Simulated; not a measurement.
# PBE against PBEsol: hypothetical simple cubic Pt, pressure 0.3 GPa

The reference is Pt in the simple cubic structure (space group Pm-3m, No. 221; a = 2.624 Å; a hypothetical phase, not in the database extracts checked).

(Cell as relaxed with PBE.)

Levels (PAW): PBE (420 eV, no spin-orbit coupling); PBEsol (420 eV, without spin-orbit coupling).

Each level relaxes its own structure.

```json
[
 {"base": "volume per atom", "PBE": "18.07 Å³", "PBEsol": "17.32 Å³"},
 {"base": "lattice parameter a", "PBE": "2.624 Å", "PBEsol": "2.587 Å"},
 {"base": "band gap", "PBE": "zero", "PBEsol": "zero"}
]
```

Now apply this change: a hydrostatic pressure of 0.3 GPa.

```csv
quantity,PBE,PBEsol
band gap,zero,___
volume per atom,18.04 Å³,___
```

### Question
What does PBEsol give?

### Answer

- band gap, PBEsol: zero
- volume per atom, PBEsol: 17.29 Å³

PBE's volume per atom lies 0.75 Å³ above PBEsol's (4.3 %); the two agree on the band gap. Neither level is exact; PBEsol is the comparison here, not a measurement.

Load acts through the strain it causes; cell and atoms are relaxed under it. No phonon test of stability was made. All final runs are without spin polarisation.
